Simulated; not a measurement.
Bulk modulus B0 of La2B (model structure, started from the Ca2N type, R-3m, No. 166, 3 atoms in the cell) at several levels of theory

No measured value is used here.

```json
[
 {"level (code)": "LDA", "value (GPa)": "17.9", "cell (Å³/atom)": "24.33"},
 {"level (code)": "PBE", "value (GPa)": "21.1", "cell (Å³/atom)": "30.03"},
 {"level (code)": "PBEsol", "value (GPa)": "20.6", "cell (Å³/atom)": "27.92"},
 {"level (code)": "r²SCAN", "value (GPa)": "21.2", "cell (Å³/atom)": "30.82"}
]
```

LDA, PBE, PBEsol, r²SCAN: the bulk modulus is −V dP/dV from two relaxed cells at ±2 % in volume. Each level is taken at its own relaxed cell. In LDA the gap between the La–B–La layers collapses (one layer repeats every 5.39 Å along c, against 6.79 Å in PBE), so its bulk modulus is that of a differently shaped structure and its difference from the other levels isn't the functional's effect at a like geometry. Cutoffs differ between the levels. The program's density-functional and Hartree–Fock values are scalar-relativistic unless marked +SOC, with PAW data made under PBE.

A model structure was made by putting elements into a prototype or built by hand; it is no filed structure, need not be a known phase, and can be a saddle point held by its symmetry.

The program is a code for electronic structure.
